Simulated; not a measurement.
Take KMgF3 in the cubic perovskite structure (space group Pm-3m, No. 221) as the base.

```yaml
crystal:
  lattice:
    - [4.05412, 0.00000, 0.00000]
    - [0.00000, 4.05412, 0.00000]
    - [0.00000, 0.00000, 4.05412]
  atoms:
    - { symbol: K, position: [0.00000, 0.00000, 0.00000] }
    - { symbol: Mg, position: [0.50000, 0.50000, 0.50000] }
    - { symbol: F, position: [0.50000, 0.00000, 0.50000] }
    - { symbol: F, position: [0.00000, 0.50000, 0.50000] }
    - { symbol: F, position: [0.50000, 0.50000, 0.00000] }
```

Cartesian axes are those of the cell as printed.

Computed with Kohn–Sham DFT with the PBE functional, run with PAW and 420 eV plane waves, spin-orbit coupling left out.

For the base:

```
Property               Value
-------------------  -------
Band gap             6.96 eV
Smallest direct gap  7.28 eV
```

One thing is altered: tensor shear ε_xy = +1.33 % (engineering shear γ = 0.0266); the atoms relax in the strained cell.

**Question.** What does the calculation give for the stress, band gap, energy relative to the base and smallest direct gap after the change?

**Answer.** The stress (xx, yy, zz, yz, xz, xy; compression positive) is (0.04, 0.04, 0.02, 0.00, 0.00, -1.17) GPa; the band gap falls by 0.01 eV to 6.95 eV; the energy increases by 1.3 meV/atom; the smallest direct gap decreases by 0.055 eV to 7.22 eV.

Stability against distortions was not tested.
